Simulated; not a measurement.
NaYS2 (space group R-3m, No. 166; a model cell)

```cif
data_Na3S6Y3
_chemical_formula_sum 'Y3 Na3 S6'
_space_group_name_H-M_alt 'R-3m :H'
_space_group_IT_number 166
_space_group_name_Hall '-R 3 2"'
_cell_length_a 3.98433
_cell_length_b 3.98433
_cell_length_c 20.04502
_cell_angle_alpha 90.000
_cell_angle_beta 90.000
_cell_angle_gamma 120.000
loop_
_atom_site_label
_atom_site_type_symbol
_atom_site_symmetry_multiplicity
_atom_site_Wyckoff_symbol
_atom_site_fract_x
_atom_site_fract_y
_atom_site_fract_z
_atom_site_occupancy
Y1 Y 3 a 0.00000 0.00000 0.00000 1
Na1 Na 3 b 0.00000 0.00000 0.50000 1
S1 S 6 c 0.00000 0.00000 0.25787 1
```
(The calculation used a cell of 4 atoms; values per cell refer to that cell.)

Method: PBE, without spin-orbit coupling. Settings: 10×10×10 k-points, 0.05 eV Fermi–Dirac smearing.

```json
{
  "volume_per_atom": "22.97 Å³",
  "density": "3.18 g/cm³",
  "band_gap": "2.32 eV, indirect, Γ → F",
  "total_energy": "-1786.680 eV/atom (σ→0; compares only within this code and set-up)"
}
```

Whether these cells are dynamically stable was not tested.
